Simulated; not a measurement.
An ideal cubic perovskite cell is held by its symmetry; such compounds can tilt or shift off centre at room temperature. Cells marked so need not be the phases stable at ambient conditions, and some may be hypothetical.

No gap correction and no spin-orbit coupling; mid-gap values are interpolated between computed energies.

A. KNbO3 (Pm-3m, cubic perovskite, 5 atoms a cell, 13.1 Å³ an atom, -5 GPa at this level), along the normal of (001)
B. SbRhSe (P2_13, not sure to be the ambient phase, 12 atoms a cell, 20.5 Å³ an atom, -2 GPa at this level), along the normal of (001)
C. TePb2Se (R-3m, not sure to be the ambient phase, 4 atoms a cell, 31.2 Å³ an atom), along the normal of (110)

Question: Rank these by mid-gap decay constant of the slowest evanescent state (highest first), as r2SCAN run with an electronic-structure code gives it.

Answer: A (0.22 1/Å), B (0.14 1/Å), C (0.08 1/Å)
